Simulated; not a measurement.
zinc blende CdSe, (110) cell, strained to AgI (CdSe held in this type, which need not be the stable form; held in plane at the lattice of AgI): strain +6.97 and +6.96 % in plane, -5.21 % along the normal after relaxing.

```yaml
crystal:
  lattice:
    - [4.68640, 0.00000, 0.00000]
    - [0.00000, 6.62737, 0.00000]
    - [0.00000, 0.00000, 4.15295]
  atoms:
    - { symbol: Cd, position: [0.00000, 0.00813, 0.00000] }
    - { symbol: Se, position: [0.50000, 0.24187, 0.00000] }
    - { symbol: Cd, position: [0.50000, 0.50813, 0.50000] }
    - { symbol: Se, position: [0.00000, 0.74187, 0.50000] }
```

Values marked by level come from PBE (plane waves to 420 eV, PAW); r2SCAN (plane waves to 500 eV, PAW); HSE06 (plane waves to 420 eV, PAW). Geometries and values that name no level are of the first. Spin–orbit coupling is left out; PBE gaps are too small against experiment. Its k-point mesh 7×5×8, Fermi–Dirac width 0.01 eV. HSE06 ran on meshes of its own (4×3×5); its edges and gaps are taken over the mesh and over extra points off it, mostly where PBE has its edges.

All levels ran on one geometry.

```
level    mesh    gap (eV)  valence edge over the mean potential (eV)  conduction edge (eV)
------  -----  ----------  -----------------------------------------  --------------------
PBE     7×5×8  under 0.05                                          –                     –
r2SCAN  7×5×8        0.39                                      -0.16                  0.22
HSE06   4×3×5        0.79                                      -0.42                  0.37
```
